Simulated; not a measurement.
Defect calculation: Mg interstitial in metastable zinc-blende AlN

The numbers are results of PBE, PAW (plane waves to 420 eV), not measurements. A 2×2×2 supercell of 64 sites was used; the energies come from a 2×2×2 shifted sampling of its zone. Site at the start: void with 4Al nearest. Charged cells carry a point-charge image correction with potential alignment at far atoms. Dielectric constants: PBE linear response of the host. Host gap at this level: 3.31 eV. A cell of this size leaves errors of a few tenths of an eV. Levels are measured in PBE's own, too narrow, gap. Spin–orbit coupling is left out. Each state is the lowest found from its start.

Formation energies E_f are given with the Fermi level at the valence-band maximum. Chemical conditions: Al-rich (Δμ(Mg) = -0.035 eV, bounded by Mg17Al12 (I-43m); only phases computed here count, gases as isolated molecules at 0 K). Reference phases: Mg: hcp Mg.

The name describes the start; the neighbours show where the added atom ended.

```tsv
charge	moment (μB)	largest move off a lattice site (Å)	neighbours of the added atom at the end (Å)	image correction with alignment (eV)	E_f, Al-rich (eV)
+2	not spin-polarised	0.30	N 2.14, N 2.14, N 2.14, N 2.14, N 2.14, N 2.14, Al 2.21, Al 2.21 (the shell may go on)	1.47	2.06
+1*	1.0	0.32	N 2.13, N 2.13, N 2.15, N 2.15, N 2.15, N 2.15, Al 2.22, Al 2.22 (the shell may go on)	–	–
0*	not spin-polarised	0.87	N 1.95, N 2.11, N 2.11, Al 2.22, N 2.25, N 2.25, Al 2.28, Al 2.37 (the shell may go on)	–	–
```

* At this level the carrier isn't localised at the defect: at charge +1 electrons occupy the conduction band; at charge 0 electrons occupy the conduction band. Such a state is shallow or no state of the defect, and this cell gives it no level.

Not the lowest form: the same atoms on another site or from another start ended lower, by 1.21 eV at charge +2. The formation energy above is that of this configuration alone.

Flagged in the runs: a doubtful potential alignment.
